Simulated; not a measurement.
# Band gap of Si₃N₄ (model structure, started from the spinel Si type, Fd-3m, No. 227, 14 atoms in the cell) at several levels of theory

No measured value is used here.

| level (code) | value (eV) |
|---|---|
| LDA | 3.28 (indirect) |
| PBE | ___ |
| PBEsol | 3.29 (indirect) |
| r²SCAN | ___ |
| HSE06 | 4.73 (indirect) |
| PBE0 | 5.48 (indirect) |
| G0W0@PBEsol | 5.18 (indirect) |
| G0W0@PBEsol+SOC | 5.17 |

**Question.** Fill in the missing entries.

**Answer.** 
- PBE, value (eV): 3.41 (indirect)
- r²SCAN, value (eV): 4.01 (indirect)

Computed values are for a static lattice.  G0W0@PBEsol+SOC: spin–orbit coupling enters as the shift of the gap found with a semilocal functional. Values are at the PBEsol cell. Cutoffs and k meshes differ between the levels. The program's density-functional and Hartree–Fock values are scalar-relativistic unless marked +SOC, with PAW data made under PBE.

A model structure was made by putting elements into a prototype or built by hand; it is no filed structure, need not be a known phase, and can be a saddle point held by its symmetry.
